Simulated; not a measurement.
Input for (KF)6/(AgCl)6 rock salt (001) superlattice on KF:

Input:
```yaml
crystal:
  lattice:
    - [3.8325188, 0.0, 0.0]
    - [0.0, 3.8325188, 0.0]
    - [0.0, 0.0, 34.454878381]
  atoms:
    - { symbol: K, position: [0.0, 0.0, 0.006188051] }
    - { symbol: F, position: [0.5, 0.5, 0.004935137] }
    - { symbol: K, position: [0.5, 0.5, 0.084085346] }
    - { symbol: F, position: [0.0, 0.0, 0.084402318] }
    - { symbol: K, position: [0.0, 0.0, 0.16298191] }
    - { symbol: F, position: [0.5, 0.5, 0.162880448] }
    - { symbol: K, position: [0.5, 0.5, 0.241628573] }
    - { symbol: F, position: [0.0, 0.0, 0.241730035] }
    - { symbol: K, position: [0.0, 0.0, 0.320525138] }
    - { symbol: F, position: [0.5, 0.5, 0.320208165] }
    - { symbol: K, position: [0.5, 0.5, 0.398422432] }
    - { symbol: F, position: [0.0, 0.0, 0.399675346] }
    - { symbol: Ag, position: [0.0, 0.0, 0.483934393] }
    - { symbol: Cl, position: [0.5, 0.5, 0.488413859] }
    - { symbol: Ag, position: [0.5, 0.5, 0.574551411] }
    - { symbol: Cl, position: [0.0, 0.0, 0.572879653] }
    - { symbol: Ag, position: [0.0, 0.0, 0.658740874] }
    - { symbol: Cl, position: [0.5, 0.5, 0.659584848] }
    - { symbol: Ag, position: [0.5, 0.5, 0.74586961] }
    - { symbol: Cl, position: [0.0, 0.0, 0.745025635] }
    - { symbol: Ag, position: [0.0, 0.0, 0.830059073] }
    - { symbol: Cl, position: [0.5, 0.5, 0.83173083] }
    - { symbol: Ag, position: [0.5, 0.5, 0.920676091] }
    - { symbol: Cl, position: [0.0, 0.0, 0.916196624] }
basis:
  ecutwfc: 420
  ecutrho_ratio: 4
  xc_grid: 2
kpoints:
  mp_grid: { grid: [6, 6, 1] }
hamiltonian:
  xc: pbe
  dispersion: none
  pseudopotentials: { kind: paw }
scf:
  n_extra_bands: 38
  occupations: { method: fermi_dirac, width: 0.01 }
output:
  eigenstates:
    kpoints:
      - [0, 0, 0]
      - [0, 0, 0.5]
      - [0.5, 0.5, 0]
      - [0.5, 0, 0]
      - [0, 0.5, 0]
    e_range: [-5, 6]
    localisation: true
  eigenvalues: true
magnetization:
  noncollinear: true
  spin_orbit: true
```

All values below come from PBE with spin-orbit coupling (plane waves to 420 eV, PAW).  Its k-point mesh 6×6×1, Fermi–Dirac width 0.01 eV.

Write the closing report of this run, without the band table and long remarks, to eight decimals at most.


```
SCF converged after 13 iterations
Magnetization: |M| = 0.0000 μB,  M = (+0.0000, +0.0000, +0.0000) μB
Absolute magnetization: 0.0000 μB (∫|m|)
  site 0: m = (+0.0000, +0.0000, +0.0000) μB, |m| = 0.0000 μB  (R = 1.11 Å)
  site 1: m = (+0.0000, +0.0000, +0.0000) μB, |m| = 0.0000 μB  (R = 1.12 Å)
  site 2: m = (+0.0000, +0.0000, +0.0000) μB, |m| = 0.0000 μB  (R = 1.12 Å)
  site 3: m = (+0.0000, +0.0000, +0.0000) μB, |m| = 0.0000 μB  (R = 1.11 Å)
  site 4: m = (+0.0000, +0.0000, +0.0000) μB, |m| = 0.0000 μB  (R = 1.12 Å)
  site 5: m = (+0.0000, +0.0000, +0.0000) μB, |m| = 0.0000 μB  (R = 1.12 Å)
  site 6: m = (+0.0000, +0.0000, +0.0000) μB, |m| = 0.0000 μB  (R = 1.12 Å)
  site 7: m = (+0.0000, +0.0000, +0.0000) μB, |m| = 0.0000 μB  (R = 1.12 Å)
  site 8: m = (+0.0000, +0.0000, +0.0000) μB, |m| = 0.0000 μB  (R = 1.12 Å)
  site 9: m = (+0.0000, +0.0000, +0.0000) μB, |m| = 0.0000 μB  (R = 1.11 Å)
  site 10: m = (+0.0000, +0.0000, +0.0000) μB, |m| = 0.0000 μB  (R = 1.11 Å)
  site 11: m = (+0.0000, +0.0000, +0.0000) μB, |m| = 0.0000 μB  (R = 1.12 Å)
  site 12: m = (+0.0000, +0.0000, +0.0000) μB, |m| = 0.0000 μB  (R = 1.12 Å)
  site 13: m = (+0.0000, +0.0000, +0.0000) μB, |m| = 0.0000 μB  (R = 1.12 Å)
  site 14: m = (+0.0000, +0.0000, +0.0000) μB, |m| = 0.0000 μB  (R = 1.12 Å)
  site 15: m = (+0.0000, +0.0000, +0.0000) μB, |m| = 0.0000 μB  (R = 1.12 Å)
  site 16: m = (+0.0000, +0.0000, +0.0000) μB, |m| = 0.0000 μB  (R = 1.12 Å)
  site 17: m = (+0.0000, +0.0000, +0.0000) μB, |m| = 0.0000 μB  (R = 1.12 Å)
  site 18: m = (+0.0000, +0.0000, +0.0000) μB, |m| = 0.0000 μB  (R = 1.12 Å)
  site 19: m = (+0.0000, +0.0000, +0.0000) μB, |m| = 0.0000 μB  (R = 1.12 Å)
  site 20: m = (+0.0000, +0.0000, +0.0000) μB, |m| = 0.0000 μB  (R = 1.12 Å)
  site 21: m = (+0.0000, +0.0000, +0.0000) μB, |m| = 0.0000 μB  (R = 1.12 Å)
  site 22: m = (+0.0000, +0.0000, +0.0000) μB, |m| = 0.0000 μB  (R = 1.12 Å)
  site 23: m = (+0.0000, +0.0000, +0.0000) μB, |m| = 0.0000 μB  (R = 1.12 Å)
Free energy (F): -66132.160181 eV
Harris-Foulkes:  -66132.160181 eV  (|F-HF|=1.12e-8)
Internal energy: -66132.160181 eV  (E = F + TS)
E sigma→0 (E₀):  -66132.160181 eV
Fermi energy:    6.241208 eV
--- Per-component energies (eV) ---
  E_band       = -3125.884151
  E_kinetic    = 6905.339573
  E_local      = -48281.233005  (includes V_loc(G=0)·N_el)
  E_nonlocal   = 1181.265119
  E_hartree    = 21926.137616
  E_xc         = -3037.518906
  E_vxc        = -3737.801648  (∫ρ·V_xc dr)
  E_paw        = -33290.351078  (= ΣΔE_a)
  E_vpaw       = -3045.747817  (= ΣTr[D̂ρ^β])
  E_aug_tail   = 0.014805  (compensation charges beyond the density's cutoff)
  E_ewald      = -11535.814305
  E_smearing   = 0.000000  (= −TS)
  E_closure    = 0.000000  (closes the sum)
  Σ components = -66132.160181   (vs F -66132.160181, Δ=0.00e0)
```

Cost: around 8 core-minutes (rough).
